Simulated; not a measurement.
Structure of liquid or glassy (it is in mid-quench) Al₃₂O₄₈ (periodic cell): The frame is taken from the quench, at a set temperature of 1350 K (mean kinetic temperature of the ramp that ends there 1449 K), run with the CHGNet potential and a short-range wall. O atoms were pushed apart under 1.9 Å during the dynamics, to hinder bonds among them. The volume is set by the preparation, not predicted. It is a model cell: composition and starting density were chosen by hand, and all elements were melted together. The stretch lasted under a few ps.

```xyz
80
Lattice="9.6198 0.0000 0.0000 0.0000 9.6198 0.0000 0.0000 0.0000 9.6198" Properties=species:S:1:pos:R:3 pbc="T T T"
Al     5.0885     3.9822     7.1641
Al     9.6032     5.5789     4.3536
Al     9.0536     2.2020     9.4069
Al     0.2832     2.8212     3.0138
Al     2.3367     6.3246     8.9062
Al     8.7150     8.6423     5.6373
Al     1.4817     3.8506     0.3914
Al     6.7895     6.4270     4.5045
Al     1.9560     8.7476     6.7823
Al     1.1968     1.7632     6.0175
Al     3.4405     6.3136     4.8487
Al     5.3690     6.0607     8.9769
Al     5.1328     6.5350     2.2120
Al     2.8404     3.6423     4.6767
Al     5.9366     2.3696     9.3445
Al     0.8336     4.2308     7.2815
Al     8.7741     7.9546     8.2306
Al     4.1410     4.1761     2.0048
Al     0.1536     0.1556     1.7747
Al     7.0493     1.0909     5.8467
Al     3.2535     1.5633     8.5049
Al     1.8747     6.2368     2.3291
Al     8.4384     6.9330     1.8265
Al     2.1785     9.0726     3.8021
Al     7.2731     3.5501     4.4922
Al     5.3147     9.2120     0.6526
Al     6.3078     9.1063     7.9492
Al     5.2378     1.6005     3.0997
Al     4.6457     8.8250     5.4639
Al     2.8400     8.7018     0.5938
Al     7.7228     4.1025     7.3171
Al     7.6010     0.1105     3.1165
O      2.3583     0.7564     7.2618
O      2.2995     2.6024     9.2924
O      3.1955     7.9128     5.7617
O      8.7331     8.5190     2.3344
O      0.3536     8.1653     7.0587
O      4.0455     4.5744     5.8719
O      2.1231     7.1645     0.9717
O      0.0732     3.1694     1.1494
O      6.1523     0.1297     2.1580
O      0.2878     2.7491     8.0276
O      8.8638     3.9036     3.9792
O      5.4789     0.3249     6.6569
O      4.2131     7.9420     1.5477
O      6.4582     4.8696     4.0961
O      0.8932     5.2739     8.7486
O      6.8790     3.0619     6.1238
O      1.5656     2.4612     4.1581
O      6.2383     5.1927     7.5617
O      6.8268     1.8558     3.7282
O      1.0397     0.0140     5.1726
O      4.7835     2.5041     8.0417
O      0.0103     5.8322     2.4064
O      8.4050     7.0406     4.7361
O      1.9655     3.3651     6.3037
O      6.8810     6.6851     2.5017
O      9.3499     0.5404     0.1231
O      1.9706     0.0367     2.0439
O      7.1409     9.1234     4.7156
O      5.2025     2.7585     1.2773
O      3.8587     5.3656     8.3199
O      5.4580     7.8180     9.0280
O      6.5052     0.6289     9.1715
O      8.5806     6.9649     9.5978
O      4.0467     0.4466     9.5234
O      4.1659     0.3561     4.2301
O      3.9565     3.0029     3.3187
O      9.0864     1.2101     2.9824
O      2.2913     7.2568     3.6306
O      2.4417     4.5997     1.5493
O      7.5347     3.1743     9.0274
O      8.8717     1.0584     6.1800
O      2.5525     8.2022     8.5267
O      5.2828     5.1941     0.9272
O      1.7020     5.4107     4.6678
O      9.0157     4.9525     6.5026
O      3.9738     5.5104     3.3540
O      7.5391     8.4411     7.2368
O      5.3260     7.0948     4.9577
```

These are PBE, scalar-relativistic without spin-orbit coupling (plane waves to 420 eV, PAW) values and carry that method's errors. Sampling: the zone centre alone; Fermi-Dirac width 0.1 eV; no spin polarisation.

Task: What static pressure (without the ions' kinetic part) does the frame have on this sampling and cutoff?

Result: 47.2 kbar

Task: Give the forces on the atoms.

Result: 
```json
[
 {"atom": "Al1", "Fx": "-4.10", "Fy": "1.18", "Fz": "-2.13"},
 {"atom": "Al2", "Fx": "-0.93", "Fy": "-0.44", "Fz": "0.04"},
 {"atom": "Al3", "Fx": "-0.64", "Fy": "0.03", "Fz": "-0.60"},
 {"atom": "Al4", "Fx": "-1.27", "Fy": "-0.76", "Fz": "-0.40"},
 {"atom": "Al5", "Fx": "1.29", "Fy": "1.44", "Fz": "0.42"},
 {"atom": "Al6", "Fx": "1.01", "Fy": "1.13", "Fz": "0.66"},
 {"atom": "Al7", "Fx": "-1.06", "Fy": "0.17", "Fz": "-1.79"},
 {"atom": "Al8", "Fx": "0.50", "Fy": "1.45", "Fz": "-1.95"},
 {"atom": "Al9", "Fx": "0.78", "Fy": "0.07", "Fz": "1.36"},
 {"atom": "Al10", "Fx": "-1.43", "Fy": "-1.39", "Fz": "0.25"},
 {"atom": "Al11", "Fx": "0.40", "Fy": "-0.71", "Fz": "0.52"},
 {"atom": "Al12", "Fx": "-0.61", "Fy": "-0.93", "Fz": "-0.49"},
 {"atom": "Al13", "Fx": "0.06", "Fy": "0.24", "Fz": "0.06"},
 {"atom": "Al14", "Fx": "0.48", "Fy": "0.92", "Fz": "1.01"},
 {"atom": "Al15", "Fx": "0.98", "Fy": "-0.70", "Fz": "2.02"},
 {"atom": "Al16", "Fx": "-0.25", "Fy": "-0.14", "Fz": "0.19"},
 {"atom": "Al17", "Fx": "2.08", "Fy": "-1.15", "Fz": "3.90"},
 {"atom": "Al18", "Fx": "1.27", "Fy": "-1.91", "Fz": "-0.53"},
 {"atom": "Al19", "Fx": "1.78", "Fy": "0.29", "Fz": "-1.71"},
 {"atom": "Al20", "Fx": "0.78", "Fy": "0.72", "Fz": "-1.31"},
 {"atom": "Al21", "Fx": "1.03", "Fy": "0.33", "Fz": "-1.33"},
 {"atom": "Al22", "Fx": "-0.91", "Fy": "-2.44", "Fz": "0.77"},
 {"atom": "Al23", "Fx": "-0.32", "Fy": "-0.95", "Fz": "-3.12"},
 {"atom": "Al24", "Fx": "1.60", "Fy": "0.39", "Fz": "-0.26"},
 {"atom": "Al25", "Fx": "0.28", "Fy": "-3.03", "Fz": "-1.58"},
 {"atom": "Al26", "Fx": "2.06", "Fy": "-0.93", "Fz": "1.99"},
 {"atom": "Al27", "Fx": "-5.23", "Fy": "0.37", "Fz": "2.43"},
 {"atom": "Al28", "Fx": "-3.06", "Fy": "0.07", "Fz": "-1.91"},
 {"atom": "Al29", "Fx": "2.10", "Fy": "-0.13", "Fz": "-1.42"},
 {"atom": "Al30", "Fx": "0.04", "Fy": "0.74", "Fz": "0.87"},
 {"atom": "Al31", "Fx": "0.51", "Fy": "-0.04", "Fz": "2.28"},
 {"atom": "Al32", "Fx": "-0.22", "Fy": "1.02", "Fz": "-0.13"},
 {"atom": "O33", "Fx": "-0.66", "Fy": "1.23", "Fz": "-2.15"},
 {"atom": "O34", "Fx": "0.24", "Fy": "0.96", "Fz": "1.54"},
 {"atom": "O35", "Fx": "-1.25", "Fy": "0.30", "Fz": "1.83"},
 {"atom": "O36", "Fx": "0.23", "Fy": "1.07", "Fz": "0.86"},
 {"atom": "O37", "Fx": "-0.75", "Fy": "-1.11", "Fz": "-1.22"},
 {"atom": "O38", "Fx": "-0.30", "Fy": "0.07", "Fz": "-2.03"},
 {"atom": "O39", "Fx": "-1.87", "Fy": "-1.77", "Fz": "-2.41"},
 {"atom": "O40", "Fx": "0.15", "Fy": "-0.32", "Fz": "2.33"},
 {"atom": "O41", "Fx": "-1.32", "Fy": "0.45", "Fz": "-0.62"},
 {"atom": "O42", "Fx": "-1.47", "Fy": "0.62", "Fz": "-1.44"},
 {"atom": "O43", "Fx": "1.71", "Fy": "0.22", "Fz": "-0.11"},
 {"atom": "O44", "Fx": "0.63", "Fy": "-0.34", "Fz": "-1.21"},
 {"atom": "O45", "Fx": "2.39", "Fy": "0.93", "Fz": "0.48"},
 {"atom": "O46", "Fx": "-1.37", "Fy": "0.01", "Fz": "0.11"},
 {"atom": "O47", "Fx": "2.50", "Fy": "-0.66", "Fz": "0.24"},
 {"atom": "O48", "Fx": "-0.83", "Fy": "-1.44", "Fz": "1.37"},
 {"atom": "O49", "Fx": "-0.38", "Fy": "-0.35", "Fz": "-0.39"},
 {"atom": "O50", "Fx": "2.27", "Fy": "0.30", "Fz": "1.26"},
 {"atom": "O51", "Fx": "0.31", "Fy": "1.85", "Fz": "3.16"},
 {"atom": "O52", "Fx": "2.13", "Fy": "-2.00", "Fz": "-1.63"},
 {"atom": "O53", "Fx": "-0.03", "Fy": "0.84", "Fz": "-0.62"},
 {"atom": "O54", "Fx": "2.17", "Fy": "0.16", "Fz": "1.99"},
 {"atom": "O55", "Fx": "2.55", "Fy": "-1.23", "Fz": "0.95"},
 {"atom": "O56", "Fx": "0.10", "Fy": "-0.76", "Fz": "0.13"},
 {"atom": "O57", "Fx": "-1.72", "Fy": "0.87", "Fz": "0.90"},
 {"atom": "O58", "Fx": "0.02", "Fy": "-0.99", "Fz": "0.09"},
 {"atom": "O59", "Fx": "-1.14", "Fy": "-0.59", "Fz": "0.10"},
 {"atom": "O60", "Fx": "1.13", "Fy": "1.32", "Fz": "1.24"},
 {"atom": "O61", "Fx": "0.18", "Fy": "-1.23", "Fz": "0.65"},
 {"atom": "O62", "Fx": "-1.68", "Fy": "1.62", "Fz": "1.05"},
 {"atom": "O63", "Fx": "1.83", "Fy": "0.78", "Fz": "-1.42"},
 {"atom": "O64", "Fx": "0.25", "Fy": "0.81", "Fz": "1.14"},
 {"atom": "O65", "Fx": "-0.74", "Fy": "0.62", "Fz": "0.79"},
 {"atom": "O66", "Fx": "-2.06", "Fy": "-1.15", "Fz": "1.50"},
 {"atom": "O67", "Fx": "-0.91", "Fy": "-0.20", "Fz": "-0.99"},
 {"atom": "O68", "Fx": "0.40", "Fy": "-1.10", "Fz": "1.74"},
 {"atom": "O69", "Fx": "0.20", "Fy": "0.47", "Fz": "-0.39"},
 {"atom": "O70", "Fx": "0.01", "Fy": "4.68", "Fz": "0.06"},
 {"atom": "O71", "Fx": "0.32", "Fy": "1.30", "Fz": "1.30"},
 {"atom": "O72", "Fx": "-0.75", "Fy": "0.01", "Fz": "-1.38"},
 {"atom": "O73", "Fx": "-2.41", "Fy": "-0.42", "Fz": "-0.34"},
 {"atom": "O74", "Fx": "-0.77", "Fy": "-2.10", "Fz": "-1.84"},
 {"atom": "O75", "Fx": "-0.56", "Fy": "2.28", "Fz": "0.88"},
 {"atom": "O76", "Fx": "0.35", "Fy": "-2.38", "Fz": "0.68"},
 {"atom": "O77", "Fx": "0.04", "Fy": "-0.02", "Fz": "-0.36"},
 {"atom": "O78", "Fx": "1.37", "Fy": "0.89", "Fz": "-3.32"},
 {"atom": "O79", "Fx": "2.82", "Fy": "-1.90", "Fz": "-3.58"},
 {"atom": "O80", "Fx": "-2.35", "Fy": "2.50", "Fz": "0.96"}
]
```
(forces in eV/Å)
